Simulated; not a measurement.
System: 1T (CdI2-type) PtTe2. Method: r²SCAN+rVV10 (PAW).

Run with plane-wave cutoff 500 eV, 12×12×8 k mesh (along the axes of the cell as run), Fermi–Dirac smearing 0.05 eV, scalar-relativistic PAW data made under PBE.

Computed at the level's own relaxed cell.

Task: What does this level give for the volume per atom, lattice constant a and lattice parameter c?

Result: 
volume per atom: 24.96 Å³/atom
lattice constant a: 4.042 Å
lattice parameter c: 5.291 Å

Measured, for comparison: lattice constant a 4.026 Å, lattice parameter c 5.221 Å (temperature not stated, no zero-point or thermal correction; as tabulated in Pelayo et al. (2023), arXiv:2312.15371). Computed (rounded) less measured: lattice constant a +0.4 %, lattice parameter c +1.3 %.

Spin–orbit coupling is not included.

Computed values are for the static lattice.

The program is a first-principles code.
